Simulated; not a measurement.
## A constructed model of the (100) surface of silicon, top plane replaced by Bi dimers, 2x1 (bottom of the slab: monofluoride dimers)

All values below come from HSE06, at the PBE geometry (plane waves to 420 eV, PAW).

Model: 18-atom slab, 11.9 Å thick at the start with caps and adatoms (thin: gaps and levels are the slab's own), 2x4x1 mesh, Fermi-Dirac 0.025 eV, dipole correction, single point; on the structure that PBE left under its start's symmetry; no spin, no spin-orbit, no U. It is one candidate, not shown to be the stable structure of the face.

```json
{
 "gap_of_the_slab_on_its_k_mesh": "0.98 eV",
 "highest_filled_level_below_the_top_vacuum_level": "4.37 eV",
 "cost": "about 29 core-minutes (a rough figure)"
}
```
